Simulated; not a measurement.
Start from GaP in the zinc blende structure (space group F-43m, No. 216; a = 5.5060 Å).

The other end (x = 1) is InP in the zinc blende structure (space group F-43m, No. 216): 26.46 Å³/atom, gap 0.44 eV.

Level of theory: Kohn–Sham DFT with the PBE functional, run with PAW and 420 eV plane waves, spin-orbit coupling left out.

Base values:

```
Item                                Result
---------------------  -------------------
Band gap                           1.58 eV
Valence-band top at Γ  0.00, 0.00, 0.00 eV
```

Modification: In replaces 25.0 % of the Ga, ordered in a cell of 8 atoms (starting symmetry Cm) and fully relaxed.

Tabulated Pauling electronegativity and covalent radius: Ga 1.81, 1.22 Å; In 1.78, 1.42 Å.

Starting cell:

```yaml
crystal:
  lattice:
    - [0.00000, -2.81317, -2.81317]
    - [-2.81317, -2.81317, 5.62635]
    - [-5.62635, 2.81317, -2.81317]
  atoms:
    - { symbol: P, position: [0.31250, 0.62500, 0.43750] }
    - { symbol: P, position: [0.81250, 0.62500, 0.93750] }
    - { symbol: P, position: [0.06250, 0.12500, 0.68750] }
    - { symbol: P, position: [0.56250, 0.12500, 0.18750] }
    - { symbol: Ga, position: [0.00000, 0.00000, 0.00000] }
    - { symbol: Ga, position: [0.50000, 0.00000, 0.50000] }
    - { symbol: Ga, position: [0.75000, 0.50000, 0.25000] }
    - { symbol: In, position: [0.25000, 0.50000, 0.75000] }
```

Question: What does the calculation give for the band gap after the change?

Answer: The band gap shrinks by 0.59 eV (1.58 eV → 0.99 eV).

Question: Predict the new mixing energy.

Answer: The mixing energy comes out as +19 meV/atom.

Question: What does the calculation give for the mean first-shell distances after the change?

Answer: The mean first-shell distances amounts to Ga–P 2.401 Å (end compound 2.384 Å), In–P 2.537 Å (end compound 2.581 Å).

Question: What does the calculation give for the valence-band top at Γ after the change?

Answer: The valence-band top at Γ (three highest levels, from the VBM) goes from 0.00, 0.00, 0.00 eV to 0.00, -0.07, -0.12 eV.

Each cell is one ordered arrangement of few atoms, which overstates ordering effects compared with a random alloy. Whether these cells are dynamically stable was not tested.
